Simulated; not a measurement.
NaSe (P6₃/mmc, No. 194; structure not from a measured cell): properties by level of theory

```tsv
level (code)	lattice constant a (Å)	lattice parameter c (Å)	formation enthalpy (eV/atom)
PBEsol	4.659	10.537	-0.804
r²SCAN	4.657	10.762	-0.996
r²SCAN-D4	4.637	10.706	-0.987
r²SCAN+rVV10	4.625	10.667	-0.987
```

Caveats: the relaxation could not lower the start's symmetry, so the cell can be a saddle point above a distorted one (PBEsol, r²SCAN, r²SCAN-D4, r²SCAN+rVV10). With r²SCAN-D4, an interatomic distance lies near a switch of the dispersion term, which can move the cell. The program's density-functional and Hartree–Fock values are scalar-relativistic unless marked +SOC, with PAW data made under PBE.

The program is a quantum-chemistry and plane-wave code.
